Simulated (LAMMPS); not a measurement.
System: a symmetric tilt boundary about [001] in Al (fcc), boundary plane (15 1 0) of one grain on (15 -1 0) of the other.

Model: classical force field (static), pair style eam, file Al_jnp.eam; code LAMMPS.

| Item | Value |
|---|---|
| boundary energy (lowest found) | 0.365 J/m² |
| excess volume | 0.08 Å |
| Σ | 113 |
| rotation about the axis | 7.628 ° |
| disorientation (full cubic symmetry) | 7.628 ° |
| largest excess energy of an atom | 0.28 eV |
| lattice constant at 0 K | 3.988 Å |
| cost | very roughly 2.0 core-minutes |

Potential: file Al_jnp.eam of the LAMMPS distribution; its header cites Jacobsen, Norskov and Puska, Phys Rev B, 35, 7423 (1987).

Caution: the lowest energy was reached by 2 of 60 starts, so a lower structure may have been missed.
